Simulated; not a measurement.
The starting structures come from a database of crystals and need not be the phases stable at ambient conditions.

 Where the default PAW files enter, the runs use the earlier of the program's two default sets.

Data:

```
CELL_PARAMETERS angstrom
      5.86747     0.00000     0.00000
     -1.95582     5.53190     0.00000
      1.95582     2.76595     4.79077
ATOMIC_POSITIONS crystal
  Zr 0.12500 0.87500 0.75000
  Zr 0.37500 0.62500 0.25000
  Zr 0.25000 0.12500 0.12500
  Zr 0.75000 0.37500 0.37500
  Zr 0.87500 0.25000 0.87500
  Zr 0.62500 0.75000 0.62500
  N  0.36968 0.36968 0.63032
  N  0.63032 0.50000 0.00000
  N  0.50000 0.00000 0.86968
  N  0.00000 0.63032 0.50000
  N  0.13032 0.50000 0.00000
  N  0.86968 0.86968 0.13032
  N  0.00000 0.13032 0.50000
  N  0.50000 0.00000 0.36968
```

Space group of this cell: I-43d. The cell is taken as given; by PBEsol its mean pressure is -5.5 GPa.

Calculation: PBEsol (plane waves, PAW).

The current runs along the normal of the first two printed vectors; no spin-orbit coupling. Scaled by the factor s: the length along the current (ions clamped). The meshes follow the cell: 8×8×8 and 6×6 across at s = 0.97, 6×6×6 and 6×6 across at s = 1.00, 6×6×6 and 6×6 across at s = 1.03. The band gap is read between states on the three-dimensional mesh, so part of its change from s = 0.97 to 1.00 may come from the change of mesh.

| s | mean pressure (GPa) | band gap (eV) |
|---|---|---|
| 0.97 | 2.9 | 0.48 |
| 1.00 | -5.5 | 0.62 |
| 1.03 | -12.4 | ? |

**Question.** Take the slope of the band gap against ln s from the two given rows, extrapolate to s = 1.03, and say what the run there gives.

**Answer.** Slope = (0.48 − 0.62) / ln 0.97 = 4.60 eV. The line gives 0.62 + (4.60) × ln 1.03 = 0.76 eV. The run gives 0.56 eV, 0.20 eV under the line, 144 % of the predicted step.
